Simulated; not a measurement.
A periodic model of molten Si$_{24}$O$_{48}$Ag: The frame is taken from the liquid, at a set temperature of 3500 K (mean kinetic temperature of the stretch 3426 K), run with the CHGNet potential and a short-range wall. O atoms were pushed apart under 1.9 Å during the dynamics, to hinder bonds among them. The volume is set by the preparation, not predicted. It is a model cell: composition and starting density were chosen by hand, and all elements were melted together. Levels lie close to the Fermi energy in this frame, and no moments were tried. The stretch lasted under a few ps.

```
AgO48Si24
1.0
   10.33998     0.00000     0.00000
    0.00000    10.33998     0.00000
    0.00000     0.00000    10.33998
Si O Ag
24 48 1
Cartesian
  9.12097   6.39457   0.29112
  4.40373   0.08720  10.12290
  2.36494   9.95724   5.68433
  2.56089   7.54895   3.68178
  1.99284   2.35137   5.18957
  4.65007   5.51813   7.48693
  4.48351   2.92932  10.09501
  0.49397   4.05177   4.09008
  6.45976   3.38925   7.97281
  3.20115   8.53384   0.83219
  8.40209   8.68054   9.15030
  8.19485   0.84323   0.78093
  6.99596   8.21273   6.47405
  1.97141   3.55387   8.31435
  0.36340   6.82422   5.15753
  6.66678   5.16379   5.57998
  9.20735   2.89891   9.23765
  1.52108   6.49675   9.71660
  4.94205   9.00110   4.83696
  4.63944   8.97116   7.82252
  0.70704   8.43663   7.74086
  2.90939   4.21908   2.72663
  7.00192   9.35147   3.56421
  8.77300   5.42916   3.46233
  0.40976   2.60302   8.76617
  5.43513   0.95275   0.26040
  6.77118   3.52748   6.38066
  3.11579   3.27982   4.15718
  1.69778   7.31959   8.35456
  2.96842   7.13734   0.00145
  6.07636   5.31900   8.48583
  9.46531   1.77650   0.36891
  8.10274   7.48741  10.22860
  5.26785   2.50897   8.25318
  4.65871   7.17260   8.08864
  5.77348   8.34305   3.58477
  4.17217   3.58171   1.93438
  8.61084   6.28185   1.86786
  1.22404   4.24496   2.63348
  4.84852   0.17421   4.58084
  5.64420   3.82703   0.17274
  1.34577   4.94520   9.32786
  8.11688   9.53497   2.45475
  2.94455  10.10117  10.04282
  0.76038   9.68838   6.78109
  5.62230   8.74259   6.21790
  1.08604   8.08786   4.50967
  4.75858   5.18487   5.68990
  7.10416   6.62447   6.10892
  2.77023   2.68725   9.85267
  3.75324   8.01490   4.79151
  9.29283   3.80388   3.46465
  7.67879   8.62580   7.72467
  7.67028   9.06842   5.34441
  5.05521   0.09327   8.44939
  7.29058   5.06022   4.21142
  0.97196   5.29802   5.16598
  2.90798   5.92643   3.42938
  2.46104   8.74803   2.26655
  2.86508   1.13201   5.86383
  0.61576   2.44052   4.45370
  7.97187  10.05647   9.91131
  3.44318   4.58607   8.04271
  0.18169   7.04112  10.26045
  4.72001   8.86330   0.56023
 10.13519   7.00499   6.81803
  2.01179   2.81543   6.81250
  8.06036   2.71804   8.08448
  9.08609   4.58693  10.14121
 10.02721   8.82447   9.08644
  9.46531   6.61647   4.11320
  3.28735   9.31522   6.83363
  1.02866  10.14555   0.20140
```

The numbers are results of PBE, scalar-relativistic without spin-orbit coupling (plane waves to 420 eV, PAW), not measurements. Sampling: the zone centre alone; Fermi-Dirac width 0.1 eV; no spin polarisation, though the count of electrons is odd. One k-point is coarse where levels lie close to the Fermi energy, as here: forces can move by some tenths of an eV/Å on a denser mesh.

### Question
What static pressure (without the ions' kinetic part) does the frame have on this sampling and cutoff?

### Answer
0.86 GPa

### Question
What forces act on the atoms?

### Answer

| atom | Fx | Fy | Fz |
|---|---|---|---|
| Si1 | -1.12 | -7.71 | 2.87 |
| Si2 | 2.46 | -5.70 | -3.57 |
| Si3 | -1.49 | -0.60 | 2.91 |
| Si4 | 1.30 | -0.41 | -0.77 |
| Si5 | 6.23 | 2.57 | 2.58 |
| Si6 | 0.62 | 0.13 | 0.02 |
| Si7 | -2.32 | -2.31 | -1.63 |
| Si8 | -0.40 | -0.39 | -2.11 |
| Si9 | 3.75 | 4.07 | -0.80 |
| Si10 | -0.08 | -1.41 | -1.33 |
| Si11 | -0.06 | 0.98 | 2.03 |
| Si12 | -1.30 | -1.93 | 0.00 |
| Si13 | 5.60 | -5.68 | -4.42 |
| Si14 | 0.26 | 0.54 | 3.05 |
| Si15 | -4.01 | -1.73 | 4.85 |
| Si16 | -5.71 | -2.87 | 4.49 |
| Si17 | 2.66 | 3.48 | 2.33 |
| Si18 | 3.69 | -2.54 | -2.04 |
| Si19 | -0.91 | 2.05 | -3.82 |
| Si20 | -2.58 | -2.79 | -2.95 |
| Si21 | -3.20 | -3.75 | -0.29 |
| Si22 | 0.56 | -0.04 | 2.89 |
| Si23 | 3.24 | -0.24 | 2.60 |
| Si24 | -5.35 | -2.72 | -5.53 |
| O25 | 0.18 | 1.20 | -0.91 |
| O26 | 4.67 | 8.67 | 4.48 |
| O27 | -0.02 | 3.98 | -2.51 |
| O28 | -2.44 | -0.87 | 1.26 |
| O29 | 0.77 | 2.49 | -2.05 |
| O30 | -1.76 | -0.07 | 2.08 |
| O31 | -0.38 | -3.87 | -2.80 |
| O32 | -1.00 | 0.63 | -1.06 |
| O33 | -2.32 | 2.22 | -2.96 |
| O34 | -3.87 | -1.57 | 3.10 |
| O35 | -0.38 | 3.95 | -0.95 |
| O36 | 0.95 | -1.16 | -1.19 |
| O37 | -1.85 | 0.53 | -0.89 |
| O38 | 0.82 | -2.19 | 2.00 |
| O39 | 1.53 | 0.10 | -0.94 |
| O40 | 0.76 | 1.39 | -0.95 |
| O41 | 1.98 | 1.70 | 0.27 |
| O42 | 0.79 | -0.91 | -0.62 |
| O43 | -0.80 | 1.38 | 0.01 |
| O44 | -5.00 | -1.80 | 0.29 |
| O45 | 2.18 | 1.09 | -1.75 |
| O46 | -5.76 | 1.17 | 5.42 |
| O47 | 3.70 | -0.27 | -1.77 |
| O48 | 3.33 | 1.57 | 3.25 |
| O49 | 0.19 | 0.62 | 1.14 |
| O50 | 2.67 | 0.73 | -1.52 |
| O51 | -5.22 | -2.66 | -1.70 |
| O52 | 0.45 | 3.80 | 1.09 |
| O53 | 1.78 | 1.14 | 5.51 |
| O54 | 1.48 | 2.17 | -5.87 |
| O55 | -1.05 | -3.98 | 0.34 |
| O56 | 2.55 | 0.30 | -4.80 |
| O57 | -0.48 | -2.00 | -0.81 |
| O58 | -0.10 | 2.22 | -1.19 |
| O59 | 0.36 | -2.08 | 1.86 |
| O60 | -1.05 | -0.95 | -2.73 |
| O61 | -0.97 | -0.43 | 0.72 |
| O62 | -0.22 | 0.93 | 0.65 |
| O63 | -0.57 | 0.11 | -0.16 |
| O64 | -0.44 | -0.48 | 3.38 |
| O65 | 1.62 | 1.17 | 0.01 |
| O66 | 1.96 | 2.68 | -2.45 |
| O67 | -1.39 | 2.58 | 0.59 |
| O68 | 0.04 | 0.10 | 3.00 |
| O69 | -0.30 | 0.17 | -1.09 |
| O70 | 0.63 | 1.44 | -3.11 |
| O71 | 1.53 | 2.56 | 2.27 |
| O72 | 1.53 | -1.46 | 2.47 |
| Ag73 | -2.92 | 0.97 | 0.24 |
(forces in eV/Å)
